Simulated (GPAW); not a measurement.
## Short convergence ladders for C (P3m1, 4 atoms in the cell)

```yaml
crystal:
  lattice:
    - [1.23369, -2.13681, 0.00000]
    - [1.23369, 2.13681, 0.00000]
    - [0.00000, 0.00000, 6.73013]
  atoms:
    - { symbol: C, position: [0.00000, 0.00000, 0.25743] }
    - { symbol: C, position: [0.00000, 0.00000, 0.75000] }
    - { symbol: C, position: [0.33333, 0.66667, 0.25000] }
    - { symbol: C, position: [0.66667, 0.33333, 0.75000] }
```

Base method: GPAW 25.7.0 with PBEsol, LCAO dzp, GPAW PAW datasets PBEsol (made by gpaw-setup).

Base settings: mode = lcao; h = 0.18 Å; basis = dzp; xc = PBEsol; kpts = 7 7 3; mesh shift (steps) = 0 0 0; occupations.name = methfessel-paxton; occupations.width = 0.1 eV; occupations.order = 0; convergence.density = 1e-05 e/electron.

Core times come from one kind of shared machine, to one figure; runs under 30 s give none.

**Shifted k-point meshes**

In this ladder: kpts_shift = 0.5 0.5 0.5.

Only quantities that move along the ladder and can be compared are tabulated.

| kpts | free energy less the last step's (meV/atom) | largest difference of a force vector from the last step's (eV/Å) | core time / last (rough) |
|---|---|---|---|
| 3 3 1 | -79.25 | 0.025 | – |
| 5 5 2 | -4.97 | 0.003 | 0.07 |
| 7 7 2 | 1.33 | 0.003 | 0.09 |
| 8 8 3 | -0.04 | 0.001 | 0.3 |
| 10 10 3 | 0.22 | 0.000 | 0.4 |
| 13 13 4 | 0.00 | 0.000 | 1 |

Coarsest kpts that holds the free energy within 2 meV/atom of the last step, with all finer ones: 7 7 2, at about 0.09 of the last step's time; the step before is off by 5.0 meV/atom.

Coarsest kpts that holds the forces within 0.01 eV/Å of the last step, with all finer ones: 5 5 2, at about 0.07 of the last step's time; the step before is off by 0.025 eV/Å.

**The SCF threshold**

Moved along: convergence.energy, convergence.eigenstates.

The mesh stays at the base's, so the ladder's end is converged at best in this setting alone.

Only quantities that move along the ladder and can be compared are tabulated.

| convergence.density | largest difference of a force vector from the last step's (eV/Å) | core time / last (rough) |
|---|---|---|
| 0.004 e/electron | 0.024 | 0.3 |
| 0.0004 e/electron | 0.023 | 0.2 |
| 4e-05 e/electron | 0.006 | 0.3 |
| 1e-05 e/electron | 0.002 | 0.3 |
| 4e-06 e/electron | 0.000 | 0.7 |
| 1e-08 e/electron | 0.000 | 1 |

Coarsest convergence.density that holds the forces within 0.01 eV/Å of the last step, with all finer ones: 4e-05 e/electron, at about 0.3 of the last step's time; the step before is off by 0.023 eV/Å.

On the base run: the starting cell has typed, rounded lattice constants, without a prior relaxation at this level. Its lattice was rescaled by up to half a per cent. One atom was moved a little off its site on purpose. Values carry the incompleteness of an atom-centred basis.
